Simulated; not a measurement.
Worked example: self-consistent single point of SiC (P6_3mc, 12 atoms in the cell) in the unnamed code

Computed with HSE06, default PAW files made with PBE (plane waves; the unnamed code).

The input file:

Unnamed-code input:
```yaml
crystal:
  lattice:
    - [3.07662000, 0.00000000, 0.00000000]
    - [-1.53831000, 2.66443100, 0.00000000]
    - [0.00000000, 0.00000000, 15.09808000]
  atoms:
    - { symbol: Si, position: [0.33333300, 0.66666700, 0.83299000] }
    - { symbol: Si, position: [0.66666700, 0.33333300, 0.33299000] }
    - { symbol: Si, position: [0.66666700, 0.33333300, 0.66650000] }
    - { symbol: Si, position: [0.33333300, 0.66666700, 0.16650000] }
    - { symbol: Si, position: [0.00000000, 0.00000000, 0.49973000] }
    - { symbol: Si, position: [0.00000000, 0.00000000, 0.99973000] }
    - { symbol: C, position: [0.00000000, 0.00000000, 0.87437000] }
    - { symbol: C, position: [0.00000000, 0.00000000, 0.37437000] }
    - { symbol: C, position: [0.33333300, 0.66666700, 0.70800000] }
    - { symbol: C, position: [0.66666700, 0.33333300, 0.20800000] }
    - { symbol: C, position: [0.66666700, 0.33333300, 0.54152000] }
    - { symbol: C, position: [0.33333300, 0.66666700, 0.04152000] }
basis:
  ecutwfc: 30.9 Ry
kpoints:
  mp_grid: { grid: [7, 7, 1] }
hamiltonian:
  xc: hse06
  pseudopotentials: { kind: paw }
scf:
  occupations: { method: fixed }
output:
  forces: true
  eigenvalues: true
  stress: true
```

Log, with long lists cut:

```
WARN the atoms were moved onto the symmetric positions of the space group found under crystal.symmetry.tolerance 1.0e-5 (fractional …
WARN output.stress: scf.convergence.dr2_threshold = 1e-7 eV (the SCF's general default) is looser than the 1.2e-9 eV advised for a printed stress (1e-10 eV for …
WARN output.stress: scf.exx.energy_threshold = 1e-6 eV is looser than the 1.2e-7 eV advised for a stress under a hybrid functional (1e-8 eV for each atom of …
Pseudopotentials: kind: paw
Pseudopotential: Si, paw, valence charge 4
Pseudopotential: C, paw, valence charge 4
davidson cushion auto → on  (no smearing: the cushion is to keep the highest requested band from converging to the state above it …
Crystal: 12 atoms, lattice volume = 123.766 Å³
Basis set: ecut = 420.4159175005146 eV, 2415 PW (Γ), exchange–correlation on 48×48×216 points (8 copies of the dense FFT grid, shifted against one another)
Bands: 36, of which v1, the nominal top of the filled ones, is band 24 counted from 1 (23 counted from 0)
Symmetry: 12 space group operations
Space group: P63mc (ITA 186), of the structure as read, at distance tolerance 5.0e-5 Å
k-points: 8 of 49
PAW frozen core: Si, regenerated for the run's functional, and the local potential with it
PAW frozen core: C, regenerated for the run's functional, and the local potential with it
Initial density: superposition of atomic densities (neutral atoms: chi_scale 0, normalization atom), corrected by the library's trained network
Initial wavefunctions: pseudopotential atomic-orbital guess
Eigensolver: davidson
Functional: x = pbe(κ = 0.804, μ = 0.2195149727645171), c = pbe(β = 0.06672455060314922), warm-up for x = pbe(κ = 0.804, μ = 0.2195149727645171) + 0.25 (exact − pbe) at short range (hse, ω = 0.20786987370883472 Å⁻¹), c = pbe(β = [...]
   [... inner SCF lines left out ...]
SCF 1 stopped early in 3 iterations: F = -5322.901493 eV  dr2 = 2.20e-4
Functional: x = pbe(κ = 0.804, μ = 0.2195149727645171) + 0.25 (exact − pbe) at short range (hse, ω = 0.20786987370883472 Å⁻¹), c = pbe(β = 0.06672455060314922); HSE06 as pw.x's `hse` composes it (authors' and Libxc's form: `xc: wpbeh`)
Exchange kernel: α = 0.2500, screened, ω = 0.2079 Å⁻¹, Wigner–Seitz truncation, v(0) = 1040.0750 eV·Å³, q-mesh 7×7×1, nearest image of the exchange supercell L = 15.10 Å, pair-density grid 15×15×72, without the augmentation charges, whose exchange [...]
SCF 2 stopped early in 8 iterations: F = -5326.747804 eV  dr2 = 4.88e-7
hybrid outer 1: dexx = +1.609e-2 eV, tail = 1.44e-5 eV
Exchange kernel: α = 0.2500, screened, ω = 0.2079 Å⁻¹, Wigner–Seitz truncation, v(0) = 1040.0750 eV·Å³, q-mesh 7×7×1, nearest image of the exchange supercell L = 15.10 Å, pair-density grid 15×15×72, without the augmentation charges, whose exchange [...]
SCF 3 converged in 4 iterations: F = -5326.747676 eV  dr2 = 1.10e-9
hybrid outer 2: dexx = +1.519e-7 eV, tail = 5.47e-9 eV, Δε = 6.70e-4 eV (about 1.40e-5 eV left of the loop's levels), ΔF = 1.67e-3 eV/Å (tail 1.75e-4)
hybrid SCF converged: 2 outer / 12 inner (+3 warm-up), last move |dexx| = 1.52e-7 eV, tail = 5.47e-9 eV
Stability not checked (fock_operator)
Free energy (F): -5326.747676 eV
Frozen-core exchange: fock
Harris-Foulkes:  -5326.747676 eV  (|F-HF|=8.53e-10)
Internal energy: -5326.747676 eV  (E = F + TS)
E sigma→0 (E₀):  -5326.747676 eV
Fermi energy:    8.964545 eV
--- Per-component energies (eV) ---
  E_band       = 116.244701
  E_kinetic    = 815.283594
  E_local      = -620.322517  (includes V_loc(G=0)·N_el)
  E_nonlocal   = 303.576946
  E_hartree    = 193.512885
  E_xc         = -514.624287
  E_vxc        = -530.490117  (∫ρ·V_xc dr)
  E_exx        = -91.295036  (= α·E_x^exact, valence–valence)
  E_paw        = -3702.772681  (= ΣΔE_a)
  E_vpaw       = -56.238318  (= ΣTr[D̂ρ^β])
  E_aug_tail   = 0.000074  (compensation charges beyond the density's cutoff)
  E_ewald      = -1709.648646
  E_core_change = -0.458007  (= ΣΔE_core)
  E_smearing   = -0.000000  (= −TS)
  E_closure    = -0.000000  (closes the sum)
  Σ components = -5326.747676   (vs F -5326.747676, Δ=0.00e0)
--- Forces (eV/Å), atoms counted from 1 ---
  atom   1  Si    -0.00000000    -0.00000000     0.00876974
  atom   2  Si     0.00000000     0.00000000     0.00876974
  atom   3  Si    -0.00000000    -0.00000000    -0.00267496
  atom   4  Si     0.00000000     0.00000000    -0.00267496
  atom   5  Si     0.00000000    -0.00000000     0.00347248
  atom   6  Si     0.00000000     0.00000000     0.00347248
  atom   7  C      0.00000000     0.00000000    -0.00991078
  atom   8  C     -0.00000000    -0.00000000    -0.00991078
  atom   9  C      0.00000000     0.00000000     0.00289039
  atom  10  C     -0.00000000    -0.00000000     0.00289039
  atom  11  C     -0.00000000     0.00000000    -0.00254640
  atom  12  C     -0.00000000    -0.00000000    -0.00254640
  max |Σ_I F_I| component: 9.17e-7 eV/Å
--- Stress (GPa, compression-positive) ---
       -0.689532       0.000000       0.000000
        0.000000      -0.689532      -0.000000
        0.000000      -0.000000      -0.874379
  P = ⅓ Tr σ = -0.7511 GPa (-7.511 kbar)
  The stress holds the Pulay correction. Without it, at fixed plane waves, as pw.x and ABINIT print it: P = -0.9827 GPa
--- Band table (eV; the first three rows and the last of 8) ---
  k-point 0: bands = ["-8.0961", "-7.5271", "-7.4913", "-5.8647", "-5.8359", "-4.2388", "-0.4547", "2.1046", "2.1473", "6.3187", "6.3528", "7.7035", "7.7035", "7.9095", "7.9095", "8.0311", "8.0311", "8.5441", "8.5441", "8.6369", "8.6369", "8.9283", [...]
  k-point 1: bands = ["-7.7115", "-7.1485", "-7.1113", "-5.5060", "-5.4766", "-3.9195", "-0.0983", "2.3387", "2.3818", "5.8033", "5.9194", "5.9661", "6.4649", "6.5211", "7.0627", "7.3727", "7.3875", "7.4202", "7.4524", "7.7767", "8.2388", "8.2871", [...]
  k-point 2: bands = ["-6.5912", "-6.0533", "-6.0097", "-4.4981", "-4.4667", "-3.0885", "0.7929", "2.0372", "2.2090", "3.1283", "3.3913", "3.4730", "4.6173", "4.7059", "5.0158", "6.0831", "6.4905", "6.5268", "6.7407", "7.1391", "7.5398", "7.5672", [...]
  k-point 7: bands = ["-4.0172", "-3.6834", "-3.6055", "-2.9077", "-2.8946", "-2.6007", "0.6910", "0.9260", "0.9385", "1.0469", "1.5644", "1.8691", "2.6698", "2.9529", "3.3282", "3.7070", "4.4148", "4.5501", "4.5671", "5.5274", "6.0681", "6.1746", [...]
```

The run converged, with 15 iterations in all over 3 SCF loops.

The starting cell comes from a database of computed structures (which also holds hypothetical and non-ambient phases and stackings), without a prior relaxation at this level. The unnamed code's pressure includes its estimate of the finite-basis (Pulay) stress. Another mesh or the band path of this cell gives a smaller gap than the levels on this 7×7×1 mesh do, so a gap read from them is not converged in the mesh.

Cost on one core of a shared machine: roughly 2 min.
